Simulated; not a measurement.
We consider zinc-blende PbSe (model structure), described by PBE (plane waves, PAW).

Numerical settings: plane-wave cutoff 500 eV, 10×10×10 k mesh, Fermi–Dirac smearing 0.05 eV, scalar-relativistic PAW data made under PBE.

Cell (relaxed at this level):

PbSe is modelled in the cubic space group F-43m (No. 216), the zinc blende structure, Pearson symbol cF8. Lattice parameters: a = b = c = 6.8999 Å, α = β = γ = 90.00°. Pb on 4a is coordinated by 4 Se at 2.988 Å (tetrahedral). Se on 4d has 4 Pb at 2.988 Å (tetrahedral). (Neighbours: up to the widest gap in distance over summed covalent radii, below 1.35, at either atom; cation-cation and far metal-metal contacts left out.)
(The calculation used a cell of 2 atoms; values per cell refer to that cell.)

**Question.** Predict the band gap.

**Answer.** 
- band gap = 0.72 eV (on the SCF k mesh)

Note: the relaxation could raise the start's symmetry but not lower it, so the cell can be a saddle point.

Spin–orbit coupling is not included; with these elements it can move the gap by several tenths of an eV or more.

Computing time: about 19 core-seconds (a rough figure).

A model structure was made by putting elements into a prototype or built by hand; it is no filed structure, need not be a known phase, and can be a saddle point held by its symmetry.

The program is a first-principles code.
